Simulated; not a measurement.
# 1T (CdI2-type) CaI₂: properties by level of theory

```json
[
 {"level (code)": "PBEsol", "lattice constant a (Å)": "4.434", "c axis length (Å)": "…"},
 {"level (code)": "PBE-D3(BJ)", "lattice constant a (Å)": "4.434", "c axis length (Å)": "…"},
 {"level (code)": "r²SCAN+rVV10", "lattice constant a (Å)": "4.467", "c axis length (Å)": "…"}
]
```

### Question
Fill in the missing entries.

### Answer

- PBEsol, c axis length (Å): 7.092
- PBE-D3(BJ), c axis length (Å): 6.925
- r²SCAN+rVV10, c axis length (Å): 6.974

Caveats: the cell comes from a level without a dispersion term, which matters for the spacing of layers, chains or molecules (PBEsol). The program's density-functional and Hartree–Fock values are scalar-relativistic unless marked +SOC, with PAW data made under PBE.

Static lattice: no zero-point or thermal effects.
